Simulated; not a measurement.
Response to strain in Y

Take Y in the hcp (Mg type) structure (space group P6_3/mmc, No. 194; a = 3.652 Å, c = 5.703 Å; relaxed with 0.1 eV smearing) as the base. Axes: x lies along a and z along c of the hexagonal cell.

Strains are applied to the cell and any free atomic positions relax; under biaxial strain the out-of-plane vector relaxes too; under stress the whole cell relaxes.

Levels (PAW): PBE (420 eV, no SOC); PBEsol (420 eV, no spin-orbit coupling).

The base cell above is that of PBE; each level relaxes its own structures.

| case | shortest interatomic distance, PBE | shortest interatomic distance, PBEsol |
|---|---|---|
| biaxial strain +0.55 %, plane normal [001], relaxed out of plane | 6.702 bohr | [?] |
| uniaxial strain ε_yy = +0.90 % | 6.709 bohr | 6.600 bohr |
| strain tensor (xx, yy, zz, yz, xz, xy) = (−0.90, −0.77, +0.48, −1.05, +2.17, −0.02) % | 6.563 bohr | 6.457 bohr |
| uniaxial stress, 0.5 GPa compression along z | 6.675 bohr | [?] |

Q: Complete the table.

A: 
- biaxial strain +0.55 %, plane normal [001], relaxed out of plane, shortest interatomic distance, PBEsol: 6.593 bohr
- uniaxial stress, 0.5 GPa compression along z, shortest interatomic distance, PBEsol: 6.568 bohr

PBE lies above PBEsol in every row, by 0.105 bohr to 0.109 bohr. They put the cases in the same order.

Stability under load was not tested beyond the relaxation. All final runs are without spin polarisation.
